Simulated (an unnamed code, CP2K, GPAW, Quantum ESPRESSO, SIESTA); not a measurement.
One structure in several programs: MgCd₂ (Cmcm, 6 atoms in the cell)

Self-consistent single point.

```yaml
crystal:
  lattice:
    - [1.56280, -8.06959, 0.00000]
    - [1.56280, 8.06959, 0.00000]
    - [0.00000, 0.00000, 5.03348]
  atoms:
    - { symbol: Mg, position: [0.44244, 0.55756, 0.25000] }
    - { symbol: Mg, position: [0.55756, 0.44244, 0.75000] }
    - { symbol: Cd, position: [0.10823, 0.89177, 0.25000] }
    - { symbol: Cd, position: [0.89177, 0.10823, 0.75000] }
    - { symbol: Cd, position: [0.77903, 0.22097, 0.25000] }
    - { symbol: Cd, position: [0.22097, 0.77903, 0.75000] }
```

Shared settings, as the unnamed code writes them: kpoints.mp_grid.grid = 5 5 3; scf.occupations.method = gaussian; scf.occupations.width = 0.05 eV. Potentials and cutoffs stand in the table.

```json
[
 {"code": "unnamed code", "model": "LDA (PW92), PAW files made with PBE", "pressure (GPa)": "-3.62", "largest force (eV/Å)": "0.131", "cutoff": "420 eV"},
 {"code": "SIESTA", "model": "LDA PW92, numerical atomic orbitals TZP, PseudoDojo LDA standard norm-conserving potentials (rewritten from UPF to PSML)", "pressure (GPa)": "-7.61", "largest force (eV/Å)": "0.390", "cutoff": "grid 400 Ry"},
 {"code": "GPAW", "model": "LDA (Perdew-Wang 92), GPAW PAW datasets LDA (gpaw-data 1.0.1)", "pressure (GPa)": "-3.91", "largest force (eV/Å)": "0.135", "cutoff": "850 eV"},
 {"code": "CP2K", "model": "LDA (Pade form), GPW, DZVP-MOLOPT-SR-GTH basis, GTH-PADE potentials (GTH_POTENTIALS)", "pressure (GPa)": "-2.34", "largest force (eV/Å)": "0.120", "cutoff": "grid 1000 Ry"},
 {"code": "Quantum ESPRESSO", "model": "LDA (PZ), GBRV 1.5 ultrasoft (LDA) pseudopotentials", "pressure (GPa)": "-3.84", "largest force (eV/Å)": "0.129", "cutoff": "40 Ry"}
]
```

Size of the force on each atom (eV/Å): Sizes of forces hide their directions.

| code | Mg1 | Mg2 | Cd3 | Cd4 | Cd5 | Cd6 |
|---|---|---|---|---|---|---|
| unnamed code | 0.131 | 0.131 | 0.083 | 0.083 | 0.073 | 0.073 |
| SIESTA | 0.074 | 0.074 | 0.390 | 0.390 | 0.305 | 0.305 |
| GPAW | 0.135 | 0.135 | 0.096 | 0.096 | 0.081 | 0.081 |
| CP2K | 0.031 | 0.031 | 0.120 | 0.120 | 0.115 | 0.115 |
| Quantum ESPRESSO | 0.129 | 0.129 | 0.066 | 0.066 | 0.064 | 0.064 |

The spread over the programs that give each value: pressure within 5.27 GPa; largest force within 0.270 eV/Å.

SIESTA and CP2K use small atom-centred bases, whose incompleteness enters pressures, forces and empty levels differently from a plane-wave cutoff. The unnamed code's pressure is given at a fixed set of plane waves, as the other plane-wave codes print theirs. The same LDA comes in different parametrisations, which differ slightly. In the pressure, SIESTA (by 3.78) and CP2K (by 1.50) lie more than 1 GPa from the median of the plane-wave programs. In the force vectors, SIESTA (by 0.306) and CP2K (by 0.099) lie more than 0.08 eV/Å from the median of the plane-wave programs.

The shared mesh is coarse (it stands for a supercell whose shortest vector is 15 Å), so the values are not converged in it.

The starting cell comes from a database of computed structures (which also holds hypothetical and non-ambient phases and stackings), without a prior relaxation at this level.

Left out of this page: Elk (not drawn, or without a comparable value).

Keys are those of the unnamed code.
